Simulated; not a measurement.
## Worked energetics: wurtzite AlN(10-10)

System: wurtzite AlN(10-10), 3 double layers in a 9.3 x 10.0 Å surface cell, sampled on 1x1x1. Computed with PBE-D3(BJ) (plane waves to 420 eV, PAW). The slab states were run without spin polarisation. Saddle heights at 0 K without zero-point terms (NEB or saddle search) between ends relaxed from single starting guesses; cell and mesh not converged. The saddle order is not shown.

Step: NH3 dissociates at its N-H bond, N on Al and H on N (to an N site 3.2 Å from that Al, not its nearest N neighbour).

Total energies of the cell in eV (only differences have meaning):

```json
[
 {"state": "start", "energy (eV)": "-33695.968"},
 {"state": "top of the barrier", "energy (eV)": "-33695.836"},
 {"state": "end", "energy (eV)": "-33696.055"}
]
```

Question: Work out the barrier, the reaction energy, the back barrier, the rate at 573 K and the temperature at which it reaches one per second, for an assumed prefactor of 1e13 per second.

Answer: Barrier = -33695.836 - (-33695.968) = 0.13 eV. Reaction energy = -33696.055 - (-33695.968) = -0.09 eV. Back barrier = -33695.836 - (-33696.055) = 0.22 eV.
With an assumed prefactor of 1e13 per second, the rate at 573 K (kT = 0.0494 eV) is 1e13 x exp(-0.13 / 0.0494) = about 10^11.9 per second, and it reaches one per second at T = 0.13 / (8.617e-5 x ln 1e13) = about 50 K. This rate is for a molecule that stays adsorbed, which desorption can pre-empt. A hydrogen atom moves in this step, so zero-point energy and tunnelling, left out here, usually make it faster, above all at low temperature.
